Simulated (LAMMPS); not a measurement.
Symmetric tilt boundaries about [1-10] in Al (fcc) at 0 K, each the lowest of many starting structures.

Computed with classical force field (static), pair style eam, file Al_jnp.eam, run in LAMMPS.

```csv
rotation (°),energy,Σ,excess volume,plane
20.1,0.390 J/m²,33,0.17 Å,(118)
26.5,0.455 J/m²,19,0.18 Å,(116)
33.7,0.449 J/m²,107,0.34 Å,(3 3 14)
38.9,0.318 J/m²,9,0.52 Å,(114)
50.5,0.211 J/m²,11,0.16 Å,(113)
61,0.176 J/m²,97,0.20 Å,(5 5 12)
80.6,0.141 J/m²,43,0.10 Å,(335)
97.1,0.178 J/m²,57,-0.22 Å,(445)
102,0.145 J/m²,81,-0.14 Å,(778)
118,0.132 J/m²,67,0.40 Å,(776)
130,0.482 J/m²,11,0.23 Å,(332)
141,0.548 J/m²,9,0.21 Å,(221)
148,0.573 J/m²,27,0.21 Å,(552)
153,0.483 J/m²,19,0.14 Å,(331)
157,0.553 J/m²,51,0.16 Å,(772)
```

Caution (rows 33.7; 38.9; 61; 97.1; 141; 153; 157): the lowest energy was reached by under three starts, so a lower structure may have been missed.
